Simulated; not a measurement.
**NaCl, response to strain**

The reference is NaCl in the rock salt structure (space group Fm-3m, No. 225; a = 5.696 Å). Axes: x, y, z lie along the cube axes.

Strains are applied to the cell and any free atomic positions relax.

All numbers come from PBE/PAW, spin-orbit coupling left out.

```json
[
 {"uniaxial strain ε_zz (%)": "0", "band gap (eV)": "5.00"},
 {"uniaxial strain ε_zz (%)": "0.5", "band gap (eV)": "4.98"},
 {"uniaxial strain ε_zz (%)": "1", "band gap (eV)": "4.95"},
 {"uniaxial strain ε_zz (%)": "1.5", "band gap (eV)": "4.93"},
 {"uniaxial strain ε_zz (%)": "2", "band gap (eV)": "4.91"},
 {"uniaxial strain ε_zz (%)": "2.5", "band gap (eV)": "?"},
 {"uniaxial strain ε_zz (%)": "3", "band gap (eV)": "4.87"}
]
```

**Question.** Fit E_g = E₀ + Dε (ε in %) to the rows shown and predict the withheld row.

**Answer.** Least squares on the printed values gives E₀ = 5.00 eV, D = -43.7 meV per % of strain (largest residual 0.00 eV); this predicts 4.89 eV, and the run gives 4.89 eV, in agreement.

Whether these cells are dynamically stable was not tested.
